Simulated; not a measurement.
Consider ZrS2 in the CdI2 type structure (space group P-3m1, No. 164; a = 3.635 Å, c = 5.720 Å; layered, stacked along the Cartesian z axis). Axes: x lies along a and z along c of the hexagonal cell.

Level of theory: plane-wave PAW DFT at the PBE-D3(BJ) level (unnamed code 420 eV), without spin-orbit coupling.

For the base:

```
Property                               Value
---------------------  ---------------------
Valence-band top at Γ  0.00, -0.24, -0.24 eV
Pressure                            0.00 GPa
Smallest direct gap                  1.41 eV
```

One thing is altered: uniaxial strain ε_xx = +2.50 %, all other strain components held at zero; the atoms relax in the strained cell.

### Question
Estimate the effect on the valence-band top at Γ, energy relative to the base, pressure and smallest direct gap.

### Answer
The valence-band top at Γ (three highest levels, from the VBM) becomes 0.00, -0.25, -0.38 eV (base: 0.00, -0.24, -0.24 eV); the energy rises by 5.6 meV/atom; the pressure (mean of the normal stresses, compression positive) goes from zero to -1.35 GPa; the smallest direct gap decreases by 0.14 eV, from 1.41 eV to 1.27 eV.

Stability against distortions was not tested.
